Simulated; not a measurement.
**SnTe: response to strain**

The reference is SnTe in the rock salt structure (space group Fm-3m, No. 225; a = 6.409 Å). Axes: x, y, z lie along the cube axes.

Strains are applied to the cell and any free atomic positions relax; under biaxial strain the out-of-plane vector relaxes too.

Calculations: PBE (plane waves to 420 eV, PAW, spin-orbit coupling left out).

Candidates:
(a) biaxial strain +1.25 %, plane normal [111], relaxed out of plane
(b) biaxial strain −1.67 %, plane normal [111], relaxed out of plane
(c) biaxial strain −0.42 %, plane normal [111], relaxed out of plane

Notes on the quantities. energy relative to the base: free energy F.

Q: Order them by energy relative to the base, highest first.

A: (b) biaxial strain −1.67 %, plane normal [111], relaxed out of plane (+3.8 meV/atom), (a) biaxial strain +1.25 %, plane normal [111], relaxed out of plane (+2.0 meV/atom), (c) biaxial strain −0.42 %, plane normal [111], relaxed out of plane (+0.2 meV/atom)

Whether these cells are dynamically stable was not tested. The final runs are not spin-polarised.

The program is a quantum-chemistry and plane-wave code.
